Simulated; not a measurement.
# PbTiO3: pressure series

Take PbTiO3 in the cubic perovskite structure (space group Pm-3m, No. 221) as the base.

```
PbTiO3
1.0
    3.96654     0.00000     0.00000
    0.00000     3.96654     0.00000
    0.00000     0.00000     3.96654
Pb Ti O
1 1 3
Direct
  0.00000   0.00000   0.00000
  0.50000   0.50000   0.50000
  0.00000   0.50000   0.50000
  0.50000   0.50000   0.00000
  0.50000   0.00000   0.50000
```

Cell and atoms are relaxed at each pressure.

Computed with Kohn–Sham DFT with the PBE functional, run with PAW and 420 eV plane waves, without spin-orbit coupling, earlier PAW set.

```csv
case,shortest interatomic distance,density,band gap
base,198.3 pm,8.06 g/cm³,1.66 eV
pressure −2 GPa,199.1 pm,7.97 g/cm³,1.67 eV
pressure −1 GPa,198.7 pm,8.02 g/cm³,1.67 eV
pressure 3 GPa,197.2 pm,8.20 g/cm³,1.64 eV
pressure 15 GPa,?,?,?
pressure 30 GPa,189.9 pm,9.18 g/cm³,1.45 eV
pressure 50 GPa,186.2 pm,9.75 g/cm³,1.28 eV
pressure 75 GPa,182.5 pm,10.35 g/cm³,1.08 eV
pressure 100 GPa,179.5 pm,10.87 g/cm³,0.87 eV
```

Task: Fill in the withheld entries from the trend.

Result: 
- pressure 15 GPa, shortest interatomic distance: 193.5 pm
- pressure 15 GPa, density: 8.68 g/cm³
- pressure 15 GPa, band gap: 1.56 eV

Spin-orbit coupling, missing from the scalar runs, can matter with Pb. Load acts through the strain it causes; cell and atoms are relaxed under it. No phonon test of stability was made. No other phases were tried under pressure. All final runs are without spin polarisation. Many cubic perovskites are stable only at high temperature; tilts and polar distortions were not tested. This is not the structure that PbTiO3 has at room temperature and ambient pressure.
